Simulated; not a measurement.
Consider the energy of the reaction as written. Reaction: 10 Ge (diamond) + C2H6 (gas) → cell A. A negative value means that the right-hand side lies lower.

Cell A: a slab of Ge (diamond, Fd-3m) cut along (111), 18 atoms, hexagonal cell of 4.07 Å (14.4 Å²), symmetry P3m1, 18.8 Å thick under 16 Å of vacuum, in-plane vectors held at the crystal's; planes from bottom to top: CH3 | Ge × 10 | CH3; added, foreign or displaced atoms, above the top plane and below the bottom plane: CH3 bound through C to 1 Ge at 2.00 Å; CH3 bound through C to 1 Ge at 2.01 Å; spin state with PBE: run without spin, k-point mesh 9×9×1.
```xyz
18
Lattice="4.0742 0.0000 0.0000 2.0371 3.5284 0.0000 0.0000 0.0000 34.8869" Properties=species:S:1:pos:R:3 pbc="T T T"
Ge     0.0000     0.0000    14.5450
Ge     4.0742     2.3522    17.8636
Ge     0.0000     0.0000    24.4741
Ge     2.0371     1.1761    11.2359
Ge     2.0371     1.1761    21.1817
Ge     4.0742     2.3522    10.4136
Ge     0.0000     0.0000    17.0351
Ge     4.0742     2.3522    20.3537
Ge     2.0371     1.1761    13.7166
Ge     2.0371     1.1761    23.6629
C      0.0000     0.0000    26.4774
C      4.0742     2.3522     8.3991
H      2.9280     3.0140    26.8539
H      4.0742     1.0287    26.8539
H      5.2204     3.0140    26.8539
H      4.0742     3.3793     8.0205
H      4.9636     1.8387     8.0205
H      3.1847     1.8387     8.0205
```

Reference: Ge (diamond, Fd-3m), 2 atoms in the cell, a perfect crystal on lattice vectors that match the other cells', k-point mesh 9×9×9 on the run's own vectors.

Reference: an isolated C2H6 molecule (singlet) in a box of 13 × 13 × 14 Å.

Plane-wave PAW calculations with the program, its PAW set soft_1, cutoff 420 eV, 500 eV for r2SCAN. The structures are at rest with PBE, within the held lattices; other levels are single points on them. HSE06 runs on coarser k-point meshes, mended by the PBE difference between the two meshes. Neutral cells; Fermi-Dirac smearing of at most 0.05 eV in the solids, energies taken to zero width. The lattices are those relaxed with PBE, so at other levels the solids can be strained, which adds to the spread. A dispersion term (D3(BJ), or D4 for r2SCAN) was computed beside these levels and is taken off wherever the name lacks it. Static lattices, no vibrational contributions. The structures are the rest points that the relaxations reached, not proven lowest. No correction for cell size. The state moves with the level: A is free of partly filled levels with r2SCAN but metallic or partly filled with PBE. The state moves with the level: A is free of partly filled levels with HSE06 but metallic or partly filled with PBE. In cell A the C–H bonds of the upper CH3 are staggered against the Ge–Ge bonds next to it, but those of the lower CH3 are eclipsed and held so by the symmetry P3m1. Turning the lower CH3 to the staggered position, which probably lies lower, wasn't tried, nor were other less symmetric positions.

### Question
Predict the value from HSE06.

### Answer
0.78 eV, for 10 Ge (diamond) + C2H6 (gas) → cell A.

### Question
What do the other levels give, and how wide is the spread?

### Answer
```csv
Level,value (eV),less HSE06
PBE,0.77,-0.01
r2SCAN,0.67,-0.11
```

The levels span 0.11 eV, from r2SCAN (0.67) to HSE06 (0.78).
